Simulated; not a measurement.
Start from CdTe in the zinc blende structure (space group F-43m, No. 216; a = 6.558 Å).

Structures relaxed with plane-wave PAW DFT at the r2SCAN level (unnamed code 500 eV), scalar-relativistic without spin-orbit coupling, earlier PAW set.

Base:

Simulated powder pattern, Cu Kα1, λ = 1.54056 Å (kinematic, ideal powder, no thermal factors, no anomalous dispersion; the 10 strongest lines at most, above 2 %, up to 2θ = 90°):

```json
[
 {"2θ (°)": "23.48", "I/Imax (%)": "100", "hkl": "(111)"},
 {"2θ (°)": "38.81", "I/Imax (%)": "80", "hkl": "(220)"},
 {"2θ (°)": "45.85", "I/Imax (%)": "49", "hkl": "(311)"},
 {"2θ (°)": "56.05", "I/Imax (%)": "13", "hkl": "(400)"},
 {"2θ (°)": "61.59", "I/Imax (%)": "20", "hkl": "(331)"},
 {"2θ (°)": "70.26", "I/Imax (%)": "27", "hkl": "(422)"},
 {"2θ (°)": "75.22", "I/Imax (%)": "15", "hkl": "(511)"},
 {"2θ (°)": "83.28", "I/Imax (%)": "8.4", "hkl": "(440)"},
 {"2θ (°)": "88.03", "I/Imax (%)": "15", "hkl": "(531)"}
]
```

Now apply this change: I replaces 75.0 % of the Te, ordered in a cell of 8 atoms (starting symmetry P-43m) and fully relaxed.

Starting cell:

```xyz
8
Lattice="-7.0804 0.0000 0.0000 0.0000 -7.0804 0.0000 0.0000 0.0000 7.0804" Properties=species:S:1:pos:R:3 pbc="T T T"
I     -1.7701    -1.7701     5.3103
Te    -5.3103    -1.7701     1.7701
I     -1.7701    -5.3103     1.7701
I     -5.3103    -5.3103     5.3103
Cd     0.0000     0.0000     0.0000
Cd    -3.5402    -7.0804     3.5402
Cd    -7.0804    -3.5402     3.5402
Cd    -3.5402    -3.5402     0.0000
```

### Question
Where do the lines fall after the change?

### Answer

Simulated powder pattern, Cu Kα1, λ = 1.54056 Å (kinematic, ideal powder, no thermal factors, no anomalous dispersion; the 10 strongest lines at most, above 2 %, up to 2θ = 90°):

```json
[
 {"2θ (°)": "21.76", "I/Imax (%)": "100", "hkl": "(111)"},
 {"2θ (°)": "35.91", "I/Imax (%)": "81", "hkl": "(220)"},
 {"2θ (°)": "42.38", "I/Imax (%)": "50", "hkl": "(311)"},
 {"2θ (°)": "51.69", "I/Imax (%)": "13", "hkl": "(400)"},
 {"2θ (°)": "56.73", "I/Imax (%)": "20", "hkl": "(331)"},
 {"2θ (°)": "64.54", "I/Imax (%)": "27", "hkl": "(422)"},
 {"2θ (°)": "68.99", "I/Imax (%)": "14", "hkl": "(511)"},
 {"2θ (°)": "76.13", "I/Imax (%)": "8.0", "hkl": "(440)"},
 {"2θ (°)": "80.30", "I/Imax (%)": "14", "hkl": "(531)"},
 {"2θ (°)": "87.15", "I/Imax (%)": "11", "hkl": "(620)"}
]
```

The indices refer to each structure's own conventional cell; one index is shown for lines that coincide. The space group is now P-43m (No. 215).

Each cell is one ordered arrangement of few atoms, which overstates ordering effects compared with a random alloy. Whether these cells are dynamically stable was not tested. All final runs are without spin polarisation. An odd electron count without spin: Cd4TeI3.
